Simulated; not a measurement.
# Ge: response to strain

Consider Ge (space group P6_3/mmc, No. 194; a cell from a computed database, its experimental status unchecked).

```yaml
crystal:
  lattice:
    - [4.06067, 0.00000, 0.00000]
    - [-2.03033, 3.51664, 0.00000]
    - [0.00000, 0.00000, 6.69073]
  atoms:
    - { symbol: Ge, position: [0.66667, 0.33333, 0.06274] }
    - { symbol: Ge, position: [0.33333, 0.66667, 0.93726] }
    - { symbol: Ge, position: [0.33333, 0.66667, 0.56274] }
    - { symbol: Ge, position: [0.66667, 0.33333, 0.43726] }
```

Cartesian axes are those of the cell as printed.

Strains are applied to the cell and any free atomic positions relax; under biaxial strain the out-of-plane vector relaxes too; under stress the whole cell relaxes.

Level of theory: Kohn–Sham DFT with the PBE functional, run with PAW and 420 eV plane waves, no SOC, earlier PAW set.

```csv
variant,shortest interatomic distance,space group
base,2.490 Å,P6_3/mmc (No. 194)
"biaxial strain −0.73 %, plane normal [001], relaxed out of plane",2.478 Å,P6_3/mmc (No. 194)
"biaxial strain +0.25 %, plane normal [001], relaxed out of plane",2.495 Å,P6_3/mmc (No. 194)
"biaxial strain +0.72 %, plane normal [001], relaxed out of plane",2.503 Å,P6_3/mmc (No. 194)
"uniaxial stress, 5 GPa compression along x",2.456 Å,Cmcm (No. 63)
"uniaxial stress, 0.5 GPa tension along x",2.491 Å,Cmcm (No. 63)
"uniaxial stress, 3 GPa compression along x",2.468 Å,Cmcm (No. 63)
"uniaxial stress, 5 GPa tension along x",2.496 Å,Cmcm (No. 63)
```

Beyond what the load breaks, stability against distortions was not tested. This is not the structure that Ge has at room temperature and ambient pressure.
